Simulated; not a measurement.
Structures of equal composition on the (0001) surface of 4H silicon carbide (Si plane on top): (√3x√3)R30° B adatom at H3; (√3x√3)R30° B adatom at T4. The slabs share one bottom face, and each structure is named by its start. These are constructed structures in small cells; real faces may alloy, dewet or reconstruct in larger ones, and not all known structures of the face are among them. Slabs of about 10 Å with all that they carry, Fermi-Dirac smearing of 0.025 eV. Bottom of the slabs: H caps. Relaxed from the named starts with such symmetry as they have, on meshes of like density; energies extrapolated to zero smearing; no spin-orbit coupling, no U. Spin-polarised runs, if any, are marked in brackets, and their order is one that fits the cell; the others ran without spin. Where a second, spin-polarised start was run, the lower counts.

Host crystal: 4H silicon carbide, with a band gap (PBE, scalar-relativistic without spin-orbit coupling).

Computed with r2SCAN, at the PBE geometry (plane waves to 500 eV, PAW).

**Question.** Rank these by energy per 1x1 cell (lowest first), as r2SCAN, at the PBE geometry gives it.

**Answer.** (√3x√3)R30° B adatom at T4 (0.000 eV, gap 2.76 eV on the mesh), (√3x√3)R30° B adatom at H3 (0.610 eV, gap 1.41 eV on the mesh)
